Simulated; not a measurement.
**W on the Mo site (bcc Mo host)**

Method: PBE, PAW (plane waves to 420 eV). Cell and caveats: 54-site cell; 4×4×4 shifted k-points; start: the Mo site; no spin–orbit coupling; not converged in cell size; the relaxation kept the symmetry of the starting site.

Neighbours after relaxation, in Å: of the W atom: Mo 2.74, Mo 2.74, Mo 2.74, Mo 2.74, Mo 2.74, Mo 2.74, Mo 2.74, Mo 2.74 (the shell may go on).

Formation energies E_f are those of the neutral cell. Chemical conditions: host crystal and elements as references (Δμ(Mo) = 0.00 eV, Δμ(W) = 0.00 eV; W taken from its element, since no compound that bounds it was computed at this level; only phases computed here count, gases as isolated molecules at 0 K). Reference phases: Mo: bcc Mo, W: bcc W.

| charge | moment (μB) | point group | largest move off a lattice site (Å) | E_f, host crystal and elements as references (eV) |
|---|---|---|---|---|
| 0 | not spin-polarised | Oh | 0.00 | -0.01 |

Point groups are those of the whole cell at tolerances of 0.03 and 0.1 Å ("near" where only the looser one holds); none is given for unsettled states.

All states together cost roughly 8 core-minutes.
